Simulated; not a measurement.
# (BP)7/(BAs)8 zinc blende (111) superlattice on BAs

A (111) superlattice of 7 double layers of BP and 8 of BAs (both in the zinc blende type), in-plane lattice that of BAs; the cell holds B15P7As8. Offsets are the edge of BAs less that of BP.

Values marked by level come from PBE (plane waves to 420 eV, PAW); HSE06 (plane waves to 420 eV, PAW). Geometries and values that name no level are of the first. No spin–orbit coupling; PBE gaps are too small against experiment. Its k-point mesh 9×9×1, Fermi–Dirac width 0.01 eV. HSE06 ran on meshes of its own (9×9×3); its edges and gaps are taken over the mesh and over extra points off it, mostly where PBE has its edges.

The period comes out as 40.41 Å, the in-plane lattice vector is 3.401 Å and the strain of bulk BP held on this lattice, in plane and along the normal comes out as +5.74 %, then -0.95 %. The PBE gap of the superlattice over the mesh and listed points off it comes out as 0.84 eV, the slope of the mean potential energy in BP comes out as -0.7 MV/cm × e and the slope of the mean potential energy in BAs comes out as +0.5 MV/cm × e. The valence offset, BAs less BP (PBE) comes out as +0.31 eV and the conduction offset, BAs less BP (PBE) is +0.46 eV. The alignment (PBE) is type II (staggered) and the valence offset, BAs less BP (HSE06 edges on the PBE line-up) is +0.35 eV. The conduction offset, BAs less BP (HSE06 edges on the PBE line-up) is +0.41 eV and the alignment (HSE06 edges on the PBE line-up) comes out as type II (staggered).

```
CELL_PARAMETERS angstrom
      3.40084     0.00000     0.00000
     -1.70042     2.94522     0.00000
      0.00000     0.00000    40.41480
ATOMIC_POSITIONS crystal
  B  0.00000 0.00000 0.99629
  P  0.00000 0.00000 0.04477
  B  0.33333 0.66667 0.06035
  P  0.33333 0.66667 0.10913
  B  0.66667 0.33333 0.12469
  P  0.66667 0.33333 0.17349
  B  0.00000 0.00000 0.18904
  P  0.00000 0.00000 0.23784
  B  0.33333 0.66667 0.25340
  P  0.33333 0.66667 0.30220
  B  0.66667 0.33333 0.31775
  P  0.66667 0.33333 0.36655
  B  0.00000 0.00000 0.38211
  P  0.00000 0.00000 0.43094
  B  0.33333 0.66667 0.44620
  As 0.33333 0.66667 0.49805
  B  0.66667 0.33333 0.51520
  As 0.66667 0.33333 0.56674
  B  0.00000 0.00000 0.58390
  As 0.00000 0.00000 0.63543
  B  0.33333 0.66667 0.65260
  As 0.33333 0.66667 0.70413
  B  0.66667 0.33333 0.72130
  As 0.66667 0.33333 0.77282
  B  0.00000 0.00000 0.78999
  As 0.00000 0.00000 0.84152
  B  0.33333 0.66667 0.85869
  As 0.33333 0.66667 0.91021
  B  0.66667 0.33333 0.92738
  As 0.66667 0.33333 0.97885
```
